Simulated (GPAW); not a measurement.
A self-consistent single point of a sheet of CdI₂ (3 atoms in the cell) with GPAW.

Method: PBE, GPAW PAW datasets PBE (gpaw-data 1.0.1) (plane waves; GPAW).

```yaml
crystal:
  lattice:
    - [4.16029, 0.00000, 0.00000]
    - [-2.08014, 3.60291, 0.00000]
    - [0.00000, 0.00000, 17.44736]
  atoms:
    - { symbol: Cd, position: [0.00000, 0.00000, 0.50000] }
    - { symbol: I, position: [0.33333, 0.66667, 0.59879] }
    - { symbol: I, position: [0.66667, 0.33333, 0.40121] }
```

Reference input (self-consistent single point, DFT LDA (Perdew-Wang 92), plane waves, GPAW PAW datasets LDA (gpaw-data 1.0.1)): mode = pw; ecut = 600 eV; xc = LDA; kpts = 9 9 1; mesh shift (steps) = 0 0 0; occupations.name = fermi-dirac; occupations.width = 0.136 eV; nbands = -9; convergence.forces = 0.001 eV/Å; symmetry.symmorphic = false; symmetry.tolerance = 0.0005; maxiter = 120. This run's input differs from it in these lines:

```diff
@@ -14,7 +14,7 @@
 calc = GPAW(mode={'name': 'pw', 'ecut': 600},
-            xc='LDA',
+            xc='PBE',
             kpts=(9, 9, 1),
             occupations={'name': 'fermi-dirac', 'width': 0.136},
-            nbands=-9,
-            convergence={'forces': 0.001},
+            nbands=-6,
+            convergence={'forces': 0.001, 'bands': -4},
             symmetry={'symmorphic': False, 'tolerance': 0.0005},
```

Its files differ too (potentials: GPAW PAW datasets PBE (gpaw-data 1.0.1)).

Output (repeated stretches shortened):

```
     iter     time        total  log10-change:
                         energy   eigst   dens  force
iter:   1 --:--:--    -5.930736   +0.01
iter:   2 --:--:--    -5.854970   -0.62  -1.31
iter:   3 --:--:--    -5.650562   -1.35  -1.35
iter:   4 --:--:--    -5.653915   -2.22  -1.57
iter:   5 --:--:--    -5.627668   -2.19  -1.68
iter:   6 --:--:--    -5.626456   -2.83  -2.06
iter:   7 --:--:--    -5.620746c  -3.19  -2.20
iter:   8 --:--:--    -5.620988c  -4.08  -2.93
iter:   9 --:--:--    -5.620497c  -4.03  -2.95
iter:  10 --:--:--    -5.620465c  -5.59  -3.29
iter:  11 --:--:--    -5.620441c  -6.20  -3.62
iter:  12 --:--:--    -5.620435c  -6.75  -3.67
iter:  13 --:--:--    -5.620421c  -6.23  -3.76
iter:  14 --:--:--    -5.620416c  -6.77  -3.93
iter:  15 --:--:--    -5.620409c  -6.23  -3.97
iter:  16 --:--:--    -5.620409c  -6.52  -4.08c
iter:  17 --:--:--    -5.620409c  -8.20c -4.13c
iter:  18 --:--:--    -5.620409c  -7.26  -4.18c
iter:  19 --:--:--    -5.620409c  -7.29  -4.43c
iter:  20 --:--:--    -5.620409c  -8.60c -4.46c -2.21
iter:  21 --:--:--    -5.620409c  -7.71c -4.50c -3.10c
Converged after 21 iterations.

Dipole moment: (-0.000000, -0.000000, 0.000000) |e|*Ang

Energy contributions relative to reference atoms: (reference = -539254.709669)

Kinetic:        +27.215903
Potential:      -24.102838
External:        +0.000000
XC:              -8.746712
Entropy (-ST):   -0.000089
Local:           +0.013283
SIC:             +0.000000
--------------------------
Free energy:     -5.620453
Extrapolated:    -5.620409

Showing only first 2 kpts
 Kpt  Band  Eigenvalues  Occupancy
  0    11     -2.42018    1.99986
  0    12     -2.42018    1.99986
  0    13      0.60530    0.00001
  0    14      2.13451    0.00000

  1    11     -2.82945    1.99999
  1    12     -2.43226    1.99987
  1    13      0.95021    0.00000
  1    14      2.62186    0.00000

Fermi level: -1.11979

Gap: 2.508 eV
Transition (v -> c):
   [... lines left out ...]
Direct gap: 2.767 eV
Transition at: (s=0, k=9, n=12, [0.44, 0.00, 0.00])
Energy (eV): -5.620409

Forces in eV/Ang:
  0 Cd    0.00000   -0.00000    0.00000
  1 I     0.00000    0.00000    0.35293
  2 I    -0.00000   -0.00000   -0.35293

Stress tensor:
    -0.007903     0.000000     0.000000
     0.000000    -0.007903    -0.000000
     0.000000    -0.000000    -0.004623
Stress (GPa, Voigt): [-1.2663 -1.2663 -0.7406 -0.      0.      0.    ]
```

The run converged in 21 iterations. GPAW prints stress with tension positive. Against the reference run the forces on the iodines change direction: LDA pulls them towards the Cd layer with 0.181 eV/Å, PBE pushes them away from it with 0.353 eV/Å.

The starting cell was generated: these elements placed on a structure prototype, without a prior relaxation; it need not be a known phase or ordering of this composition. Its lattice was rescaled in the plane by a random factor within 2.5 % of one. Spin-orbit coupling is off.

Cost on one core of a shared machine: roughly 60 s.
